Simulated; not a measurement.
The reference is CdSe in the zinc blende structure (space group F-43m, No. 216).

```yaml
crystal:
  lattice:
    - [0.00000, 3.09821, 3.09821]
    - [3.09821, 0.00000, 3.09821]
    - [3.09821, 3.09821, 0.00000]
  atoms:
    - { symbol: Cd, position: [0.00000, 0.00000, 0.00000] }
    - { symbol: Se, position: [0.25000, 0.25000, 0.25000] }
```

Cartesian axes are those of the cell as printed.

Level of theory: Kohn–Sham DFT with the PBE functional, run with PAW and 420 eV plane waves, no spin-orbit coupling.

Strains are applied to the cell and any free atomic positions relax; under biaxial strain the out-of-plane vector relaxes too.

One change was made to it. Results:

| quantity | base | after |
|---|---|---|
| valence-band top at Γ (three highest levels, from the VBM) | 0.00, 0.00, 0.00 eV | 0.00, 0.00, -0.15 eV |
| band gap | 0.49 eV | 0.47 eV |
| pressure (mean of the normal stresses, compression positive) | -0.01 GPa | 0.58 GPa |

### Question
Name the change that was made.
(A) biaxial strain +1.00 %, plane normal [001], relaxed out of plane
(B) biaxial strain +0.50 %, plane normal [001], relaxed out of plane
(C) biaxial strain −0.50 %, plane normal [001], relaxed out of plane
(D) biaxial strain +1.50 %, plane normal [001], relaxed out of plane
(E) biaxial strain −2.00 %, plane normal [001], relaxed out of plane

### Answer
E, biaxial strain −2.00 %, plane normal [001], relaxed out of plane. For comparison, the valence-band top at Γ in the other runs: biaxial strain +0.50 %, plane normal [001], relaxed out of plane gives 0.00, -0.04, -0.04 eV; biaxial strain +1.00 %, plane normal [001], relaxed out of plane gives 0.00, -0.07, -0.07 eV; biaxial strain +1.50 %, plane normal [001], relaxed out of plane gives 0.00, -0.10, -0.10 eV; biaxial strain −0.50 %, plane normal [001], relaxed out of plane gives 0.00, 0.00, -0.04 eV.

Whether these cells are dynamically stable was not tested.
